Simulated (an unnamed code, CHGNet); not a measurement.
For GeS₂ (I-42d, No. 122, 6 atoms in the cell; start mp-7582), the machine-learned potential CHGNet-r²SCAN (trained on r²SCAN data) gives:

- lattice constant a: 5.596 Å
- c axis length: 9.324 Å

Question: What does PBE0 (unnamed code, PAW) give for the same quantities?

Answer: 
- lattice constant a: 5.719 Å (rises by 2.2 %)
- lattice parameter c: 9.012 Å (drops by 3.3 %)

Changes are worked out from the printed values.

Unless a cell is named, each level is at its own relaxed cell (CHGNet-r²SCAN 24.33, PBE0 24.57 Å³/atom).

Caveats: the relaxation could not lower the start's symmetry, so the cell can be a saddle point above a distorted one (CHGNet-r²SCAN, PBE0). The unnamed code's density-functional and Hartree–Fock values are scalar-relativistic unless marked +SOC, with PAW data made under PBE.

A start named mp-… is a Materials Project structure, which need not be a measured phase.
